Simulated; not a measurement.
## CsSnI3, element substitutions

The parent structure is CsSnI3 in the cubic perovskite structure (space group Pm-3m, No. 221).

```
CELL_PARAMETERS angstrom
      6.22355     0.00000     0.00000
      0.00000     6.22355     0.00000
      0.00000     0.00000     6.22355
ATOMIC_POSITIONS crystal
  Cs 0.00000 0.00000 0.00000
  Sn 0.50000 0.50000 0.50000
  I  0.00000 0.50000 0.50000
  I  0.50000 0.50000 0.00000
  I  0.50000 0.00000 0.50000
```

Each row replaces one element on all its sites; cell and atoms are relaxed.

Level of theory: r2SCAN/PAW, no spin-orbit coupling.

```json
[
 {"change": "base", "shortest interatomic distance": "5.880 bohr", "density": "4.36 g/cm³"},
 {"change": "Cs → La", "shortest interatomic distance": "___", "density": "___"},
 {"change": "I → Te", "shortest interatomic distance": "___", "density": "5.25 g/cm³"},
 {"change": "Sn → Mo", "shortest interatomic distance": "5.358 bohr", "density": "5.55 g/cm³"}
]
```

**Question.** What belongs in the blanks?

**Answer.** 
- Cs → La, shortest interatomic distance: 5.698 bohr
- Cs → La, density: 4.83 g/cm³
- I → Te, shortest interatomic distance: 5.531 bohr

Stability against distortions was not tested. As relaxed here, LaSnI3, CsSnTe3 and CsMoI3 are hypothetical phases, not in the database extracts checked. The final runs are not spin-polarised. An odd electron count without spin: CsSnTe3. Many cubic perovskites are stable only at high temperature; tilts and polar distortions were not tested. CsMoI3 has a high density of states at the Fermi level and may be magnetic at this level.
